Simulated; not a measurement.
A structure of (SrO)10/(BaO)10 rock salt (001) superlattice on BaO off equilibrium:

```
CELL_PARAMETERS angstrom
      3.94120     0.00000     0.00000
      0.00000     3.94120     0.00000
      0.00000     0.00000    52.27471
ATOMIC_POSITIONS crystal
  Sr 0.00000 0.00000 0.00000
  O  0.50000 0.50000 0.00000
  Sr 0.50000 0.50000 0.04669
  O  0.00000 0.00000 0.04669
  Sr 0.00000 0.00000 0.09338
  O  0.50000 0.50000 0.09338
  Sr 0.50000 0.50000 0.14006
  O  0.00000 0.00000 0.14006
  Sr 0.00000 0.00000 0.18675
  O  0.50000 0.50000 0.18675
  Sr 0.50000 0.50000 0.23344
  O  0.00000 0.00000 0.23344
  Sr 0.00000 0.00000 0.28013
  O  0.50000 0.50000 0.28013
  Sr 0.50000 0.50000 0.32682
  O  0.00000 0.00000 0.32682
  Sr 0.00000 0.00000 0.37351
  O  0.50000 0.50000 0.37351
  Sr 0.50000 0.50000 0.42019
  O  0.00000 0.00000 0.42019
  Ba 0.00000 0.00000 0.47019
  O  0.50000 0.50000 0.47019
  Ba 0.50000 0.50000 0.52351
  O  0.00000 0.00000 0.52351
  Ba 0.00000 0.00000 0.57682
  O  0.50000 0.50000 0.57682
  Ba 0.50000 0.50000 0.63013
  O  0.00000 0.00000 0.63013
  Ba 0.00000 0.00000 0.68344
  O  0.50000 0.50000 0.68344
  Ba 0.50000 0.50000 0.73675
  O  0.00000 0.00000 0.73675
  Ba 0.00000 0.00000 0.79006
  O  0.50000 0.50000 0.79006
  Ba 0.50000 0.50000 0.84338
  O  0.00000 0.00000 0.84338
  Ba 0.00000 0.00000 0.89669
  O  0.50000 0.50000 0.89669
  Ba 0.50000 0.50000 0.95000
  O  0.00000 0.00000 0.95000
```

Computed with PBE (plane waves to 420 eV, PAW). No spin–orbit coupling. Its k-point mesh 6×6×1, Fermi–Dirac width 0.01 eV.

### Question
What forces act on the atoms (eV/Å, in the order given), and what is the pressure?

### Answer
```json
[
 {"atom": "Sr1", "Fx": "0.000", "Fy": "0.000", "Fz": "-0.422"},
 {"atom": "O2", "Fx": "0.000", "Fy": "0.000", "Fz": "0.132"},
 {"atom": "Sr3", "Fx": "0.000", "Fy": "0.000", "Fz": "-0.034"},
 {"atom": "O4", "Fx": "0.000", "Fy": "0.000", "Fz": "-0.094"},
 {"atom": "Sr5", "Fx": "0.000", "Fy": "0.000", "Fz": "0.001"},
 {"atom": "O6", "Fx": "0.000", "Fy": "0.000", "Fz": "0.013"},
 {"atom": "Sr7", "Fx": "0.000", "Fy": "0.000", "Fz": "0.000"},
 {"atom": "O8", "Fx": "0.000", "Fy": "0.000", "Fz": "-0.002"},
 {"atom": "Sr9", "Fx": "0.000", "Fy": "0.000", "Fz": "0.000"},
 {"atom": "O10", "Fx": "0.000", "Fy": "0.000", "Fz": "0.000"},
 {"atom": "Sr11", "Fx": "0.000", "Fy": "0.000", "Fz": "0.000"},
 {"atom": "O12", "Fx": "0.000", "Fy": "0.000", "Fz": "0.000"},
 {"atom": "Sr13", "Fx": "0.000", "Fy": "0.000", "Fz": "0.000"},
 {"atom": "O14", "Fx": "0.000", "Fy": "0.000", "Fz": "0.002"},
 {"atom": "Sr15", "Fx": "0.000", "Fy": "0.000", "Fz": "-0.001"},
 {"atom": "O16", "Fx": "0.000", "Fy": "0.000", "Fz": "-0.013"},
 {"atom": "Sr17", "Fx": "0.000", "Fy": "0.000", "Fz": "0.034"},
 {"atom": "O18", "Fx": "0.000", "Fy": "0.000", "Fz": "0.094"},
 {"atom": "Sr19", "Fx": "0.000", "Fy": "0.000", "Fz": "0.422"},
 {"atom": "O20", "Fx": "0.000", "Fy": "0.000", "Fz": "-0.132"},
 {"atom": "Ba21", "Fx": "0.000", "Fy": "0.000", "Fz": "0.367"},
 {"atom": "O22", "Fx": "0.000", "Fy": "0.000", "Fz": "-0.267"},
 {"atom": "Ba23", "Fx": "0.000", "Fy": "0.000", "Fz": "0.019"},
 {"atom": "O24", "Fx": "0.000", "Fy": "0.000", "Fz": "0.069"},
 {"atom": "Ba25", "Fx": "0.000", "Fy": "0.000", "Fz": "-0.001"},
 {"atom": "O26", "Fx": "0.000", "Fy": "0.000", "Fz": "-0.011"},
 {"atom": "Ba27", "Fx": "0.000", "Fy": "0.000", "Fz": "0.000"},
 {"atom": "O28", "Fx": "0.000", "Fy": "0.000", "Fz": "0.002"},
 {"atom": "Ba29", "Fx": "0.000", "Fy": "0.000", "Fz": "0.000"},
 {"atom": "O30", "Fx": "0.000", "Fy": "0.000", "Fz": "0.000"},
 {"atom": "Ba31", "Fx": "0.000", "Fy": "0.000", "Fz": "0.000"},
 {"atom": "O32", "Fx": "0.000", "Fy": "0.000", "Fz": "0.000"},
 {"atom": "Ba33", "Fx": "0.000", "Fy": "0.000", "Fz": "0.000"},
 {"atom": "O34", "Fx": "0.000", "Fy": "0.000", "Fz": "-0.002"},
 {"atom": "Ba35", "Fx": "0.000", "Fy": "0.000", "Fz": "0.001"},
 {"atom": "O36", "Fx": "0.000", "Fy": "0.000", "Fz": "0.011"},
 {"atom": "Ba37", "Fx": "0.000", "Fy": "0.000", "Fz": "-0.019"},
 {"atom": "O38", "Fx": "0.000", "Fy": "0.000", "Fz": "-0.069"},
 {"atom": "Ba39", "Fx": "0.000", "Fy": "0.000", "Fz": "-0.367"},
 {"atom": "O40", "Fx": "0.000", "Fy": "0.000", "Fz": "0.267"}
]
```

Pressure: -1.28 GPa.
